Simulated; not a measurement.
# Hypothetical P6_3/mmc SnS2: strain tensor (xx, yy, zz, yz, xz, xy) = (+2.02, −1.01, −0.03, +0.73, +0.60, +0.03) %

Start from SnS2 in the 2H-MoS2 type structure (space group P6_3/mmc, No. 194; a = 3.589 Å, c = 11.889 Å; a hypothetical phase, not in the database extracts checked; layered, stacked along the Cartesian z axis). Axes: x lies along a and z along c of the hexagonal cell.

Modification: strain tensor (xx, yy, zz, yz, xz, xy) = (+2.02, −1.01, −0.03, +0.73, +0.60, +0.03) %; the atoms relax in the strained cell.

Calculations: unnamed code, PBE-D3(BJ), PAW, cutoff 420 eV, spin-orbit coupling left out. Γ-centred 15×15×4 mesh, Fermi–Dirac width 0.05 eV.

```csv
quantity,base,changed,shift
volume per atom,22.10 Å³,22.31 Å³,+0.21 Å³
space group,P6_3/mmc (No. 194),P-1 (No. 2),–
shortest interatomic distance,2.626 Å,2.550 Å,-0.076 Å
energy relative to the base (free energy F),0 meV/atom,-0.267 eV/atom,-0.267 eV/atom
"pressure (mean of the normal stresses, compression positive)",0.0 GPa,1.6 GPa,+1.65 GPa
band gap,zero,1.23 eV,–
gap character,–,"indirect, Γ–T₂ (31 % along) → k = (0, 0.467, -1/4) in the reciprocal basis of the six-atom cell below, which is twice the relaxed structure's primitive cell",–
largest internal atomic displacement,–,1.819 Å,–
"stress (xx, yy, zz, yz, xz, xy; compression positive) (rough)",–,"(1.2, 4.1, -0.3, -0.1, -0.1, 0.0) GPa",–
```

Final structure:

```
CELL_PARAMETERS angstrom
      3.66129     0.00090     0.02153
     -1.82987     3.07615     0.01177
      0.07133     0.08619    11.88533
ATOMIC_POSITIONS crystal
  Sn 0.49998 0.00047 0.24998
  Sn 0.50002 0.99953 0.75002
  S  0.17269 0.33690 0.62364
  S  0.17263 0.33758 0.12363
  S  0.82731 0.66310 0.37636
  S  0.82737 0.66242 0.87637
```

Cost of the whole job for the changed cell (relaxation, final SCF and bands): around 30 core-minutes (rough).

Without a gap, meshes like the base's 15×15×4 leave anisotropic stresses uncertain by several tenths of a GPa, and small strain energies with them. Stability against distortions was not tested. The final runs are not spin-polarised. Under strain tensor (xx, yy, zz, yz, xz, xy) = (+2.02, −1.01, −0.03, +0.73, +0.60, +0.03) % the cell ends far below the base's energy because the layers change type: the atoms slide until tin, trigonal prismatic in the base, is octahedrally coordinated by sulfur. The shifts in the table therefore compare two different structures and are not an elastic response to the strain. Whether the unstrained base is itself a shallow minimum or unstable does not follow from this run. A zero or small gap of SnS2 can be the functional's error rather than a property of the material. Labels are those of the standard path for the cell's own space group.
